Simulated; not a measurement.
AlN (P6_3mc), PBEsol, rigid bands run with an electronic-structure code. Band gap 4.10 eV, N_c = 4.18e18 cm⁻³ and N_v = 6.23e19 cm⁻³ at 300 K, conductivity masses along y (a = (3.11, 0.00, 0.00) Å; b = (-1.56, 2.70, 0.00) Å; c = (0.00, 0.00, 4.98) Å) of 0.310 mₑ (electrons) and 3.68 mₑ (holes). Take k_BT = 0.02585 eV.

Question: Find the intrinsic carrier density and the intrinsic Fermi level.

Answer: n_i = √(N_c N_v) exp(−E_g/2k_BT) = 1.61e19 × exp(−79.30) = 5.9e-16 cm⁻³. The level lies (k_BT/2) ln(N_v/N_c) = 35 meV from mid-gap (positive towards the conduction band). Each 0.1 eV added to the gap lowers n_i by a factor of 6.9.

Question: What thermal injection velocity √(2k_BT/πm) limits a ballistic channel along the direction named?

Answer: 9.66e6 cm/s for electrons and 2.80e6 cm/s for holes, a ratio of √(m_h/m_e) = 3.45, for dilute carriers.

Question: A film of it is 8 nm thick, with its normal along the direction named. Estimate the confinement energies in an infinite well.

Answer: ħ²π²/(2m t²) = 0.376 eV·nm²/(m/mₑ × t²) gives 19.0 meV for electrons and 1.60 meV for holes, so the gap would widen to about 4.12 eV. Finite barriers and nonparabolic bands lower this, and with several valleys or bands the heaviest mass along the normal sets the lowest level, not this average.

Rigid bands with the computed gap; masses take one relaxation time for all states. Spin-orbit coupling is left out; where it splits the top of the valence band, N_v and the p-type Seebeck coefficient come out somewhat high without it.
